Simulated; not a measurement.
Take Ge₂Sb₂Te₅ (Kooi stacking, Te–Sb–Te–Ge–Te–Ge–Te–Sb–Te layers; space group P-3m1, No. 164; a = 4.294 Å, c = 17.636 Å) as the base. Axes: x lies along a and z along c of the hexagonal cell.

The values are results of PBE (plane waves to 420 eV, PAW, without spin-orbit coupling), earlier PAW set, not measurements.

One thing is altered: biaxial strain +2.15 %, plane normal [001], relaxed out of plane (Cartesian); in-plane vectors clamped, the third vector and the atoms free.

### Question
What does the calculation give for the out-of-plane strain and electron mass after the change?

### Answer
The out-of-plane strain comes out as -2.56 %; the electron mass amounts to 0.38 mₑ out of plane, 0.10 mₑ in plane (at Γ).

PBE lacks the dispersion forces that help to bind the layers across the Te–Te gap, so the out-of-plane strain can differ with a dispersion correction. Spin-orbit coupling, missing from the scalar runs, can matter with Sb and Te. The levels and masses belong to the bands next to the band gap. Effective masses come from finite differences of ±0.01 Å⁻¹. Whether these cells are dynamically stable was not tested.

The program is a code for electronic structure.
